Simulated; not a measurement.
## PbSe: response to strain

Base system: PbSe in the rock salt structure (space group Fm-3m, No. 225; a = 6.102 Å). Axes: x, y, z lie along the cube axes.

Strains are applied to the cell and any free atomic positions relax; under biaxial strain the out-of-plane vector relaxes too.

Method: plane-wave PAW DFT at the PBEsol level (unnamed code 420 eV), no spin-orbit coupling.

Candidates:
(a) biaxial strain −1.50 %, plane normal [001], relaxed out of plane
(b) biaxial strain +3.00 %, plane normal [001], relaxed out of plane
(c) biaxial strain +0.50 %, plane normal [001], relaxed out of plane
(d) biaxial strain +1.00 %, plane normal [001], relaxed out of plane

Notes on the quantities. energy relative to the base: free energy F.

Order them by energy relative to the base, highest first.

(b) biaxial strain +3.00 %, plane normal [001], relaxed out of plane (+21 meV/atom), (a) biaxial strain −1.50 %, plane normal [001], relaxed out of plane (+6.2 meV/atom), (d) biaxial strain +1.00 %, plane normal [001], relaxed out of plane (+2.5 meV/atom), (c) biaxial strain +0.50 %, plane normal [001], relaxed out of plane (+0.6 meV/atom)

No phonon test of stability was made.
